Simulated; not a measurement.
# A constructed model of the (111)A surface of 3C silicon carbide, Si-terminated, (√3x√3)R30° B adatom at T4 (bottom of the slab: 3 H on 3 bottom sites)

Computed with r2SCAN, at the PBE geometry (plane waves to 500 eV, PAW).

Set-up: 28 atoms, 10.4 Å thick at the start with caps and adatoms (thin: gaps and levels are the slab's own); mesh 6x6x1; 0.025 eV smearing; dipole correction on; single point; on the structure that PBE left under its start's symmetry; no spin, no spin-orbit, no U. In PBE it is, or lies within 0.01 eV a 1x1 cell of, the lowest of the 2 structures of its composition computed so far; subsurface sites and larger cells were not tried.

| Quantity | Result |
|---|---|
| gap of the slab on its k-mesh | 2.39 eV |
| highest filled level below the top vacuum level | 6.20 eV |
| cost | about 100 core-seconds (a rough figure) |
